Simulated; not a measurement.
Output of an unnamed-code run (abridged):

```
WARN the atoms were moved onto the symmetric positions of the space group found under crystal.symmetry.tolerance 1.0e-5 (fractional …
WARN dft: RAYON_NUM_THREADS=1 ignored (pool sized by the plan → 1); use --threads N
Pseudopotentials: kind: paw
Pseudopotential: V, paw, valence charge 13
Pseudopotential: Br, paw, valence charge 7
Crystal: 3 atoms, lattice volume = 81.926 Å³
Basis set: ecut = 420 eV, 1629 PW (Γ)
Bands: 19, of which v1, the nominal top of the filled ones, is band 14 counted from 1 (13 counted from 0)
Symmetry: 12 space group operations
Space group: P-3m1 (ITA 164), of the structure as read, at distance tolerance 4.3e-5 Å
Magnetic group: BNS 164.85 (UNI 1315), of the structure as read, at distance tolerance 4.3e-5 Å
k-points: 35 of 256
PAW frozen core: V, regenerated for the run's functional, and the local potential with it
PAW frozen core: Br, regenerated for the run's functional, and the local potential with it
Initial density: superposition of atomic densities (chi_scale 0.1, normalization cell, long waves kept (reshape's long-wave potential 0.13 eV rms))
Starting moments: Σ|m| = 2 μB on 1 of 3 sites
Initial wavefunctions: pseudopotential atomic-orbital guess
Eigensolver: davidson
Functional: x = slater, c = lda
SCF iter   1: F=—  HF=-8251.699925 eV  |F-HF|=—  |Δ(HF+E_count)|=         —  Δρ=1.01e-1 (↑1.01e-1 ↓1.85e-2)  dr2=1.88e1  dr2_m=1.77e0  M=3.000 μB ∫|m|=3.441 μB  β_m=0.30  ethr=3.10e-3  ⟨swp⟩=6.2  Hψ=6586  notcnv=0
Mixer restart at iter 1: flushing history
all-band conjugate gradients solve this SCF's bands
preconditioner: auto → Resta (q_TF=auto, 2.268 Å⁻¹)
spin=Collinear: Resta preconditioning applied to the charge; magnetization (m = ρ↑ − ρ↓) channel mixes plain (no charge-response kernel on spin).
SCF iter   2: F=—  HF=-8250.731146 eV  |F-HF|=—  |Δ(HF+E_count)|=   9.69e-1  Δρ=4.30e-2 (↑4.30e-2 ↓1.19e-2)  dr2=3.95e0  dr2_m=4.24e-1  M=3.000 μB ∫|m|=3.217 μB  β_m=0.40  ethr=3.10e-3  ⟨swp⟩=3.0  Hψ=3451  notcnv=0  defer=63
SCF iter   3: F=—  HF=-8250.173014 eV  |F-HF|=—  |Δ(HF+E_count)|=   5.58e-1  Δρ=1.31e-2 (↑1.31e-2 ↓6.82e-3)  dr2=4.36e-1  dr2_m=3.52e-2  M=3.000 μB ∫|m|=3.155 μB  β_m=0.57  ethr=3.10e-3  ⟨swp⟩=2.7  Hψ=2502  notcnv=0  defer=63
SCF iter   4: F=—  HF=-8250.009899 eV  |F-HF|=—  |Δ(HF+E_count)|=   1.63e-1  Δρ=4.96e-3 (↑4.96e-3 ↓2.28e-3)  dr2=4.17e-2  dr2_m=2.23e-3  M=3.000 μB ∫|m|=3.148 μB  β_m=0.78  ethr=1.62e-3  ⟨swp⟩=2.5  Hψ=2417  notcnv=0  defer=58
SCF iter   5: F=—  HF=-8250.024789 eV  |F-HF|=—  |Δ(HF+E_count)|=   1.49e-2  Δρ=7.94e-4 (↑7.94e-4 ↓4.49e-4)  dr2=1.64e-3  dr2_m=1.16e-4  M=3.000 μB ∫|m|=3.157 μB  β_m=0.89  ethr=1.54e-4  ⟨swp⟩=2.3  Hψ=2311  notcnv=0  defer=58
SCF iter   6: F=—  HF=-8250.024870 eV  |F-HF|=—  |Δ(HF+E_count)|=   8.15e-5  Δρ=4.25e-4 (↑4.25e-4 ↓2.25e-4)  dr2=5.15e-4  dr2_m=1.04e-5  M=3.000 μB ∫|m|=3.157 μB  β_m=0.95  ethr=6.07e-6  ⟨swp⟩=2.5  Hψ=2477  notcnv=0  defer=58
SCF iter   7: F=—  HF=-8250.024903 eV  |F-HF|=—  |Δ(HF+E_count)|=   3.23e-5  Δρ=5.79e-5 (↑5.79e-5 ↓5.29e-5)  dr2=2.13e-5  dr2_m=2.43e-7  M=3.000 μB ∫|m|=3.156 μB  β_m=0.97  ethr=1.91e-6  ⟨swp⟩=2.1  Hψ=1728  notcnv=0  defer=58
SCF iter   8: F=—  HF=-8250.024908 eV  |F-HF|=—  |Δ(HF+E_count)|=   5.49e-6  Δρ=2.32e-5 (↑2.32e-5 ↓8.25e-6)  dr2=8.35e-7  dr2_m=6.46e-8  M=3.000 μB ∫|m|=3.156 μB  β_m=0.99  ethr=7.87e-8  ⟨swp⟩=2.1  Hψ=1908  notcnv=0  defer=58
SCF iter   9: F=—  HF=-8250.024908 eV  |F-HF|=—  |Δ(HF+E_count)|=   1.60e-7  Δρ=3.97e-6 (↑3.97e-6 ↓2.75e-6)  dr2=4.82e-8  dr2_m=1.98e-9  M=3.000 μB ∫|m|=3.156 μB  β_m=0.99  ethr=3.09e-9  ⟨swp⟩=2.2  Hψ=2051  notcnv=0  defer=58
SCF iter  10: F=-8250.024908 eV  HF=-8250.024908 eV  |F-HF|=1.17e-9  |Δ(HF+E_count)|=   3.11e-8  Δρ=6.37e-7 (↑6.37e-7 ↓5.95e-7)  dr2=2.17e-9  dr2_m=9.15e-12  M=3.000 μB ∫|m|=3.156 μB  ethr=1.78e-10  ⟨swp⟩=6.1  Hψ=5536  notcnv=0
SCF 1 converged in 10 iterations: F = -8250.024908 eV  dr2 = 2.17e-9
SCF converged after 10 iterations
Magnetization: 3.0000 μB (15.0000 up, 12.0000 down)
Absolute magnetization: 3.1555 μB (∫|ρ↑−ρ↓|, with the PAW one-centre terms)
Spin contamination: 0.0211 ħ² per cell (⟨S²⟩ above its minimum at these occupations)
Per-site moments (μB) at R_I (Å): [(2.558339219211725, 1.096388330327994), (-0.021469528266551106, 1.096388330327994), (-0.02146952826655098, 1.096388330327994)]
Free energy (F): -8250.024908 eV
Harris-Foulkes:  -8250.024908 eV  (|F-HF|=1.17e-9)
Internal energy: -8250.024808 eV  (E = F + TS)
E sigma→0 (E₀):  -8250.024858 eV
Entropy (-TS):   -0.000100 eV (-0.033 meV/atom)
Fermi energy:    6.225402 eV
--- Per-component energies (eV) ---
  E_band       = -311.065621
  E_kinetic    = 600.121694
  E_local      = -2480.011432  (includes V_loc(G=0)·N_el)
  E_nonlocal   = 109.240156
  E_hartree    = 1029.543470
  E_xc         = -648.664490
  E_vxc        = -370.646405  (∫ρ·V_xc dr)
  E_paw        = -5387.285070  (= ΣΔE_a)
  E_vpaw       = -228.857204  (= ΣTr[D̂ρ^β])
  E_aug_tail   = 0.000266  (compensation charges beyond the density's cutoff)
  E_ewald      = -1473.728574
  E_core_change = 0.759172  (= ΣΔE_core)
  E_smearing   = -0.000100  (= −TS)
  E_closure    = 0.000000  (closes the sum)
  Σ components = -8250.024908   (vs F -8250.024908, Δ=0.00e0)
--- Forces (eV/Å), atoms counted from 1 ---
  atom   1  V      0.00000000     0.00000000     0.00000000
  atom   2  Br    -0.00000000    -0.00000000    -0.66974469
  atom   3  Br     0.00000000     0.00000000     0.66974469
  max |Σ_I F_I| component: 1.11e-16 eV/Å
--- Stress (GPa, compression-positive) ---
       -5.139477       0.000000      -0.000000
        0.000000      -5.139477      -0.000000
       -0.000000      -0.000000      -4.814496
  P = ⅓ Tr σ = -5.0312 GPa (-50.312 kbar)
  The stress holds the Pulay correction. Without it, at fixed plane waves, as pw.x and ABINIT print it: P = -5.0625 GPa
--- Band table (eV; the first three rows and the last of 70) ---
  k-point 0 ↑: bands = ["-58.4906", "-32.7107", "-32.6831", "-32.6831", "-10.8452", "-10.1814", "-0.2994", "1.5776", "1.5776", "2.9548", "2.9548", "3.0117", "5.1768", "5.1768", "5.4308", "7.0063", "7.0063", "7.8119", "9.2774"]
  k-point 1 ↑: bands = ["-58.4906", "-32.7107", "-32.6831", "-32.6831", "-10.8056", "-10.2322", "-0.0517", "1.5924", "1.5924", "2.4772", "2.9256", "2.9256", "5.1738", "5.1738", "5.4591", "7.0434", "7.0434", "8.4656", "9.3526"]
  k-point 2 ↑: bands = ["-58.4906", "-32.7107", "-32.6831", "-32.6831", "-10.7577", "-10.2911", "0.3040", "1.6077", "1.6077", "1.8889", "2.8960", "2.8960", "5.1709", "5.1709", "5.4736", "7.0808", "7.0808", "9.2788", "9.4108"]
  k-point 34 ↓: bands = ["-55.9975", "-30.2733", "-30.2568", "-30.2503", "-10.1091", "-10.0988", "0.2341", "0.4904", "0.9172", "1.4459", "2.1476", "2.1562", "7.5353", "7.9632", "8.0112", "8.3998", "8.6234", "11.2329", "11.2477"]
```

The structure:

```
CELL_PARAMETERS angstrom
      3.83503     0.00000     0.00000
     -1.91752     3.32123     0.00000
      0.00000     0.00000     6.43209
ATOMIC_POSITIONS crystal
  V  0.00000 0.00000 0.00000
  Br 0.33333 0.66667 0.22860
  Br 0.66667 0.33333 0.77140
```
Moments meant for the start (each program seeds them in its own way; μB, in the order of the atoms V Br Br): 2.0 0.0 0.0.

Question: Reconstruct the input of this run.

Answer: Other spellings and defaults could give the same log, and not every line can be read from it. The input that was run (DFT, LDA (PW92), plane waves, default PAW files made with PBE):

Unnamed-code input:
```yaml
# VBr2
crystal:
  lattice:
    - [3.83503100, 0.00000000, 0.00000000]
    - [-1.91751500, 3.32123400, 0.00000000]
    - [0.00000000, 0.00000000, 6.43208900]
  atoms:
    - { symbol: V, position: [0.00000000, 0.00000000, 0.00000000], spin: 2.0 }
    - { symbol: Br, position: [0.33333300, 0.66666700, 0.22860000] }
    - { symbol: Br, position: [0.66666700, 0.33333300, 0.77140000] }
basis:
  ecutwfc: 420.0
kpoints:
  mp_grid: { grid: [8, 8, 4] }
hamiltonian:
  xc: lda
  pseudopotentials: { kind: paw }
magnetization:
  spin_polarized: true
scf:
  occupations: { method: fermi_dirac, width: 0.05 }
output:
  forces: true
  eigenvalues: true
  stress: true
```

The starting cell comes from a database of computed structures (which also holds hypothetical and non-ambient phases and stackings), without a prior relaxation at this level. Its lattice was rescaled by up to half a per cent. With one magnetic atom in the cell only a parallel order is possible. With a pressure of about -5 GPa the cell is away from its equilibrium volume at this level. The unnamed code's pressure includes its estimate of the finite-basis (Pulay) stress.

The unnamed code is an electronic-structure program.
